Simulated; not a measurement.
LiH (rock salt), cut as (100) film, 2 layers, bare; geometry relaxed with PBE. The relaxation kept the symmetry of its start, so a lower minimum of less symmetry isn't excluded. The in-plane lattice is held at the bulk value. The smallest surface cell admits no reconstruction. With PBE the gap on the k-mesh of the run is 2.41 eV. k-points: Γ-centred 9×9×1 mesh; occupations: Fermi-Dirac, 0.020 eV; spin polarisation not allowed. No spin-orbit coupling.

### Question
What gap does HSE06 give on the same geometry and mesh?

### Answer
3.27 eV, wider by 0.86 eV.
